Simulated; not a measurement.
Start of a relaxation of Ga(As,N,Bi) alloy cell Bi3Ga8As3N2 (zinc blende start), prepared with a machine-learned potential:

```yaml
crystal:
  lattice:
    - [-5.68911, 5.69048, 5.67728]
    - [5.70675, -5.70157, 5.70602]
    - [5.69005, 5.70252, -5.68837]
  atoms:
    - { symbol: Ga, position: [0.04335, 0.32126, 0.78696] }
    - { symbol: Ga, position: [0.07194, 0.54880, 0.49892] }
    - { symbol: Ga, position: [0.98761, 0.69892, 0.19594] }
    - { symbol: Ga, position: [0.24821, 0.91088, 0.75750] }
    - { symbol: Ga, position: [0.97711, 0.90862, 0.00057] }
    - { symbol: Ga, position: [0.24704, 0.26914, 0.51488] }
    - { symbol: Ga, position: [0.19127, 0.51496, 0.18576] }
    - { symbol: Ga, position: [0.46280, 0.75435, 0.78317] }
    - { symbol: Ga, position: [0.21861, 0.71673, 0.96854] }
    - { symbol: Ga, position: [0.52064, 0.01720, 0.50371] }
    - { symbol: Ga, position: [0.49481, 0.22545, 0.23405] }
    - { symbol: Ga, position: [0.78518, 0.54055, 0.80890] }
    - { symbol: Ga, position: [0.44544, 0.52349, 0.00499] }
    - { symbol: Ga, position: [0.76525, 0.75986, 0.49393] }
    - { symbol: Ga, position: [0.75543, 0.00294, 0.25235] }
    - { symbol: Ga, position: [0.80937, 0.29049, 0.04567] }
    - { symbol: N, position: [0.23257, 0.52860, 0.98454] }
    - { symbol: N, position: [0.25323, 0.72795, 0.77886] }
    - { symbol: Bi, position: [0.22942, 0.98279, 0.50094] }
    - { symbol: Bi, position: [0.49203, 0.24922, 0.96424] }
    - { symbol: Bi, position: [0.22638, 0.25775, 0.22611] }
    - { symbol: As, position: [0.50206, 0.51539, 0.77206] }
    - { symbol: Bi, position: [0.47572, 0.72254, 0.49529] }
    - { symbol: As, position: [0.75403, 0.00124, 0.00064] }
    - { symbol: As, position: [0.48109, 0.96636, 0.22385] }
    - { symbol: As, position: [0.76963, 0.26988, 0.77025] }
    - { symbol: Bi, position: [0.77809, 0.49379, 0.51283] }
    - { symbol: N, position: [0.00563, 0.72230, 0.00126] }
    - { symbol: As, position: [0.74806, 0.73781, 0.22837] }
    - { symbol: Bi, position: [0.03261, 0.03429, 0.79022] }
    - { symbol: As, position: [0.99363, 0.27682, 0.50353] }
    - { symbol: N, position: [0.00176, 0.50962, 0.21118] }
```

These are PBE (plane waves to 420 eV, PAW) values and carry that method's errors. Scalar-relativistic, without spin–orbit coupling. Its k-point mesh 3×3×3, Fermi–Dirac width 0.01 eV.

Held fixed: nothing of the cell; free forces relaxed under 0.03 eV/Å.

Question: What does it relax into, and how much energy is released?

Answer: The energy falls by 1.338 eV, and the end has space group P1.

```yaml
crystal:
  lattice:
    - [-5.71472, 5.61668, 5.62160]
    - [5.61242, -5.78486, 5.68739]
    - [5.93743, 6.00729, -5.78997]
  atoms:
    - { symbol: Ga, position: [0.04010, 0.30427, 0.78662] }
    - { symbol: Ga, position: [0.05866, 0.54176, 0.59779] }
    - { symbol: Ga, position: [0.99104, 0.69526, 0.17576] }
    - { symbol: Ga, position: [0.25245, 0.93697, 0.76536] }
    - { symbol: Ga, position: [0.98832, 0.93092, 0.00458] }
    - { symbol: Ga, position: [0.26591, 0.26657, 0.52394] }
    - { symbol: Ga, position: [0.20170, 0.51081, 0.17409] }
    - { symbol: Ga, position: [0.47172, 0.75983, 0.79117] }
    - { symbol: Ga, position: [0.22313, 0.72575, 0.98454] }
    - { symbol: Ga, position: [0.51435, 0.01422, 0.49858] }
    - { symbol: Ga, position: [0.49912, 0.22765, 0.24344] }
    - { symbol: Ga, position: [0.78477, 0.53440, 0.79620] }
    - { symbol: Ga, position: [0.44667, 0.52046, 0.99927] }
    - { symbol: Ga, position: [0.74569, 0.76877, 0.46746] }
    - { symbol: Ga, position: [0.75589, 0.00705, 0.24816] }
    - { symbol: Ga, position: [0.80194, 0.28412, 0.01093] }
    - { symbol: N, position: [0.23416, 0.52055, 0.98540] }
    - { symbol: N, position: [0.25688, 0.74205, 0.79301] }
    - { symbol: Bi, position: [0.22170, 0.96264, 0.48778] }
    - { symbol: Bi, position: [0.50838, 0.25743, 0.99500] }
    - { symbol: Bi, position: [0.23091, 0.25222, 0.24069] }
    - { symbol: As, position: [0.50581, 0.51770, 0.77731] }
    - { symbol: Bi, position: [0.46497, 0.72460, 0.49000] }
    - { symbol: As, position: [0.75908, 0.00712, 0.00667] }
    - { symbol: As, position: [0.48880, 0.97615, 0.23867] }
    - { symbol: As, position: [0.76264, 0.26175, 0.75069] }
    - { symbol: Bi, position: [0.76009, 0.51883, 0.51358] }
    - { symbol: N, position: [0.00426, 0.72771, 0.98993] }
    - { symbol: As, position: [0.74454, 0.73950, 0.21810] }
    - { symbol: Bi, position: [0.00371, 0.00246, 0.76752] }
    - { symbol: As, position: [0.01467, 0.26224, 0.52006] }
    - { symbol: N, position: [0.99796, 0.49827, 0.15771] }
```
